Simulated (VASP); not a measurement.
**GaAs: energy against strain**

GaAs (zinc blende, F-43m, 22.629 Å³/atom at zero strain, cube axes along x, y and z) under a strain ε along a cube axis (axis z), the other axes held. PBEsol in VASP (plane waves, PAW), 480 eV, 10×10×10 Γ-centred mesh, Gaussian smearing 0.05 eV; ions are relaxed within the symmetry of each cell.

Here s stands for strain and y for E less E0.

```csv
strain (%),E less E0 (meV/atom)
-3.00,?
-1.50,2.29
-1.00,1.12
-0.50,0.37
0.00,0.00
0.50,0.03
1.00,0.44
1.50,1.23
```

Taking a parabola for y over the 7 complete rows: Least squares gives y = 0.002 - 0.3486·s + 0.7810·s². Residuals (row less fit): 0.008, -0.012, -0.002, -0.002, 0.007, 0.006, -0.006; standard error 0.009 (degrees of freedom: 4). The negative linear term shows that the unstrained cell is slightly compressed, not at the energy minimum of these settings. Twice the quadratic coefficient over the volume, 2 × 0.7810 meV × 10⁴ × 0.1602 / 22.629 Å³, is the elastic constant C11 = 111 ± 0.6 GPa.

Task: Predict the withheld y at s = -3.00 from the fit, and compare with the calculation.

Result: y = 0.002 - 0.3486 × (-3.0) + 0.7810 × (-3.0)² = 8.077 meV/atom. The calculation gives 8.21 meV/atom, 0.133 meV/atom above the prediction (1.6 % of the calculated value). The row lies outside the fitted rows, so this is an extrapolation. From the scatter of the fitted rows alone, a prediction at this place has a standard error of 0.034 meV/atom, so the miss is 3.9 times that.

One order more, fitted to all 13 runs of the series, follows each within 0.01, so the miss is the next term of a smooth law. Rows are the converged runs of the series near zero and its far end; series whose fitted rows scatter by over a few per cent of the range, as at a crossing or softening among them, aren't shown in this form. Most that stay on the fit to the last digits aren't either.
